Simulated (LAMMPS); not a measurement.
Pressure dependence of Si (diamond structure) at 1010 K, from the crystal.

Level of theory: classical MD, pair style tersoff, file Si.tersoff (LAMMPS).

```csv
P (GPa),state,volume,coordination number
0,crystal; no diffusion seen in 30 ps,19.954 ± 0.006 Å³/atom,4.00 (counted to 2.94 Å)
2,crystal; no diffusion seen in 30 ps,19.4532 ± 0.0009 Å³/atom,4.00 (counted to 2.94 Å)
5,crystal; no diffusion seen in 30 ps,18.790 ± 0.002 Å³/atom,4.00 (counted to 2.90 Å)
```

Caution (rows 2; 5): a run this short can hold a crystal over, or a liquid under, the potential's own melting point, which these runs don't give.

Estimate the isothermal bulk modulus at zero pressure. A parabola P(ln V) through the three points gives −dP/d ln V = 75 GPa at zero pressure.

States go by the mean squared displacement: a species diffuses where it passes 1.5 Å², still rises and gives D over 1e-6 cm²/s; a crystal has left its structure where atoms lie 0.35 Å off their sites on average or a cubic box changes its shape by 3 %, or the axial ratios of another lie 8 % off the starting cell's, which the potential's own relaxation can also do.

Errors shown are sampling errors alone.
